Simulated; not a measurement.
**By hand: energy of the reaction between neutral defects in C (diamond, Fd-3m)**

We look at the energy of the reaction between neutral defects in C (diamond, Fd-3m). Reaction: 2 cell B → cell A + 65 C (diamond). A negative value means that the right-hand side lies lower.

A: a supercell of 64 sites of C (diamond, Fd-3m) with one empty C site amid 4 N; four times N on a C site (3 C at 1.48 Å); the closest two of these centres are 1.7 Å apart, the farthest 2.7 Å; spin state with PBE: run without spin.

B: a supercell of 64 sites of C (diamond, Fd-3m) with two times N on a C site (3 C at 1.45 Å); the closest two of these centres are 2.2 Å apart; spin state with PBE: run without spin.

Method: PAW, neutral cells at 0 K with nuclei at rest, on structures from PBE. The program runs with its default PAW set. Other levels take these structures. The lattices are those relaxed with PBE, so at other levels the solids can be strained, which adds to the spread. Larger cells are relaxed from a start prepared with the learned potential CHGNet, on a coarser mesh till forces fall under 0.03 eV/Å, which some starts already meet. A dispersion term (D3(BJ), or D4 for r2SCAN) was computed beside these levels and is taken off wherever the name lacks it. Cell A has symmetry P-43m and got no random move, so less symmetric positions, which may lie lower, weren't tried. Cell B has symmetry R-3m and got no random move, so less symmetric positions, which may lie lower, weren't tried.

Total energies of the cells in eV, at zero smearing width. They compare only within one column; the weights balance every element.

```json
[
 {"cell": "A: C:4 N_C + V_C", "atoms": "63", "weight": "+1", "r2SCAN": "-16376.78430", "PBE+D3(BJ)": "-16341.02113"},
 {"cell": "B: C:2 N_C", "atoms": "64", "weight": "−2", "r2SCAN": "-16361.86012", "PBE+D3(BJ)": "-16326.02033"},
 {"cell": "C (diamond)", "atoms": "64", "weight": "+65/64", "r2SCAN": "-16099.52212", "PBE+D3(BJ)": "-16063.89710"}
]
```

r2SCAN: (-16376.78430) − 2 × (-16361.86012) + 65/64 × (-16099.52212) = -4.141 eV.

PBE+D3(BJ): (-16341.02113) − 2 × (-16326.02033) + 65/64 × (-16063.89710) = -3.876 eV.

What follows from the r2SCAN value: Per mole of the reaction as written, -4.141 eV × 96.485 = -399.5 kJ.
